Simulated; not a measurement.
A periodic model of amorphous silicon nitride (Si₃₆N₄₈):

```xyz
84
Lattice="9.8946 0.1235 0.0175 0.1235 10.0348 0.0701 0.0175 0.0701 10.0133" Properties=species:S:1:pos:R:3 pbc="T T T"
Si     8.9099     7.3009     7.7444
Si     1.6566     0.2687     8.8072
Si     9.4715     5.2743     6.5806
Si     8.0680     3.7633     0.5589
Si     2.5818     8.2076     4.3289
Si     3.4787     4.9067     1.6539
Si     5.1261     2.4548     0.2818
Si     0.3396     0.5038     4.0879
Si     6.7314     9.3359     7.2331
Si     6.6654     6.4726     8.0675
Si     4.2603     7.6970     1.8223
Si     5.5052     0.1380     2.5645
Si     1.7102     4.9691     4.0745
Si     2.1549     6.2915     6.7326
Si     1.8580     0.8960     6.0364
Si     4.1216     4.7381     5.4429
Si     7.4929     1.2458     9.1450
Si     4.6191     4.2960     7.7807
Si     8.5723     6.1862     0.4979
Si     3.8865     6.7560     9.1037
Si     6.6598     4.0017     5.0522
Si     9.6066     3.1528     5.4670
Si     9.4259    10.0949     6.9237
Si     4.5320     7.5636     6.3104
Si     1.0614     5.2823     0.8466
Si     1.3637     7.9545     1.3212
Si     4.9134     9.7666     9.6586
Si     3.4269     1.7507     7.8367
Si     4.3165     2.8187     3.2649
Si     7.1039     4.3790     2.6931
Si     5.6747     6.5738     3.6455
Si     0.0741     0.4554     0.7500
Si     4.5236     0.3370     5.1611
Si     0.2256     2.3373     8.2048
Si     7.4325     1.0410     4.8452
Si     8.1648     1.3489     2.1465
N      3.5810     1.2428     6.1993
N      6.2148     0.1505     8.6212
N      0.1985     4.6464     4.9336
N      2.0876     6.5718     4.9322
N      6.1845     0.2729     5.7657
N      5.8925     7.8593     7.3013
N      1.8178     4.8245     2.3246
N      4.3828     1.0672     3.5793
N      7.0150     0.7106     3.1868
N      1.1678     9.1692     0.2032
N      4.0581     8.7353     5.1781
N      9.5467     4.6823     0.0919
N      0.8811     1.9174     4.9512
N      9.6057     3.7062     7.1688
N      9.7993     0.7512     2.4763
N      2.7445     5.7179     0.1702
N      1.7710     2.0132     7.5233
N      3.1371     4.8002     6.8826
N      4.1948     3.2962     1.5289
N      5.2564     5.6432     8.6835
N      5.5284     8.3732     2.7852
N      8.2489     0.6309     0.5764
N      4.4194     8.0291     0.1152
N      0.5241     6.4086     7.3312
N      7.1227     5.5478     3.9997
N      6.8826     2.8450     9.7030
N      4.8307     6.3083     5.1363
N      3.3813     0.3316     8.8308
N      3.2706     7.3256     7.5506
N      2.6133     8.0506     2.4832
N      8.3910     8.8247     7.2767
N      7.9185     2.7743     5.1154
N      4.3594     2.8833     8.7356
N      7.9257     7.0780     9.2030
N      0.1454     6.7700     1.2102
N      4.5884     6.0675     2.3009
N      8.7181     1.3540     7.9039
N      7.3007     5.2422     1.1979
N      7.9406     5.9991     6.9478
N      5.8415     3.5132     3.5820
N      5.4707     3.9509     6.2823
N      1.1785     9.7174     7.2877
N      1.7761     9.6435     4.6668
N      3.2445     3.9419     4.1995
N      0.8201     1.6501     9.7189
N      8.8971     0.2210     5.1395
N      8.1666     3.0758     2.1343
N      5.1462     0.7273     0.9253
```

The numbers are results of PBE, scalar-relativistic without spin-orbit coupling (plane waves to 420 eV, PAW), not measurements.

It comes from a melt-quench run on a machine-learned potential (CHGNet), relaxed afterwards by DFT. N atoms were pushed apart under 1.9 Å during the dynamics, to hinder bonds among them. The hot cell started wider than the set density and was brought back towards it in steps. It is the lowest in DFT energy of 2 quenches. It is a model cell: composition and starting density were chosen by hand, and all elements were melted together. No dispersion term was used. Its density started from a set value of 2.72 and ended at 2.81 g/cm³. The simulated quench (nominally 150 K/ps over its main leg) is rapid and tends to freeze in more defects than a deposited or slowly cooled glass has. One small periodic cell is one sample of the glass; other quenches scatter about these values. Volume and shape were free in the relaxation.

Neighbours within Si-Si 2.60 Å, Si-N 2.26 Å, N-N 1.70 Å count as bonded. Two cations that share two anions don't count as bonded, nor two that share one unless they lie closer than Si-Si 2.38 Å.

### Question
Give the coordination numbers, mean bond lengths and angles.

### Answer

The mean coordination of Si by anions is 4.03 (1 with 3, 33 with 4, 2 with 5) and the mean coordination of N is 3.02 (47 with 3, 1 with 4). The mean Si-N bond is 1.766 Å (spread 0.064 Å, 145 counted). The bond angle at Si is mean 109.1°, spread 13.6° and the bond angle at N comes out as mean 115.0°, spread 19.3°.

### Question
Which atoms depart from the most common coordination of their element?

### Answer
Si2 has 5 (N64 1.73 Å, N78 1.80 Å, N46 1.81 Å, N81 1.85 Å, N53 2.17 Å); Si15 has 5 (N37 1.77 Å, N49 1.78 Å, N53 1.86 Å, N78 1.87 Å, N79 1.94 Å); Si26 has 3 (N46 1.66 Å, N71 1.70 Å, N66 1.71 Å); N53 has 4 (Si28 1.71 Å, Si34 1.72 Å, Si15 1.86 Å, Si2 2.17 Å).

### Question
List the pairs of like atoms that count as bonded by the rules above.

### Answer
There are none by these rules.
